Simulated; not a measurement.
# Layer couplings of ZnS

Some of 21 computed stackings. The model is E = E0 − Σ J_n ⟨s_i s_(i+n)⟩ a layer, n up to 3.

Levels used, each named beside its values: PBE (plane waves to 420 eV, PAW); HSE06 (plane waves to 420 eV, PAW). Geometries and values that name no level are of the first. Spin–orbit coupling is left out; PBE gaps are too small against experiment. HSE06 ran on meshes of its own (6×6×2, 6×6×1); its edges and gaps are taken over the mesh and over extra points off it, mostly where PBE has its edges.

```tsv
Hägg sequence	E − E(3C) (meV a layer)
---+-+++-+	+3.4
--++	+2.7
-----+++	+1.4
-----++	+1.5
----+--++	+2.4
---+	+2.8
---+-+-+	+4.2
-------+	+1.4
---+++	+1.8
```

### Question
Fit the couplings to all stackings.

### Answer
J1 = +2.9, J2 = -0.1, J3 = 0.0 meV, rms error 0.0 meV a layer.
